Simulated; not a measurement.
# Mn3Rh, response to strain

The reference is Mn3Rh in the Cu3Au type structure (space group Pm-3m, No. 221; not spin-polarised; relaxed with 0.1 eV smearing).

```xyz
4
Lattice="3.5534 0.0000 0.0000 0.0000 3.5534 0.0000 0.0000 0.0000 3.5534" Properties=species:S:1:pos:R:3 pbc="T T T"
Mn     0.0000     1.7767     1.7767
Mn     1.7767     0.0000     1.7767
Mn     1.7767     1.7767     0.0000
Rh     0.0000     0.0000     0.0000
```

Cartesian axes are those of the cell as printed.

Strains are applied to the cell and any free atomic positions relax; under biaxial strain the out-of-plane vector relaxes too; under stress the whole cell relaxes.

Method: PBEsol, PAW, 420 eV (no spin-orbit coupling).

Notes on the quantities. pressure: mean of the normal stresses, compression positive; energy relative to the base: free energy F.

```tsv
change	shortest interatomic distance	pressure	energy relative to the base
base	2.513 Å	0.0 GPa	0 meV/atom
biaxial strain −3.44 %, plane normal [001], relaxed out of plane	2.426 Å	11.4 GPa	+39 meV/atom
biaxial strain −1.15 %, plane normal [001], relaxed out of plane	2.484 Å	3.4 GPa	+4.0 meV/atom
biaxial strain −0.94 %, plane normal [001], relaxed out of plane	2.489 Å	2.7 GPa	+2.6 meV/atom
isotropic strain −1.91 %	2.465 Å	20.0 GPa	+37 meV/atom
uniaxial strain ε_yy = −1.22 %	2.497 Å	3.8 GPa	+2.3 meV/atom
uniaxial stress, 2 GPa compression along z	2.507 Å	–	+0.5 meV/atom
```

Stability under load was not tested beyond the relaxation. Moments seeded parallel on the Mn atoms were not kept for the base, and all final runs are without spin polarisation. Real Mn3Rh is a non-collinear antiferromagnet with large Mn moments and a larger lattice constant, so these values describe a hypothetical nonmagnetic state, not the real material's elastic response.
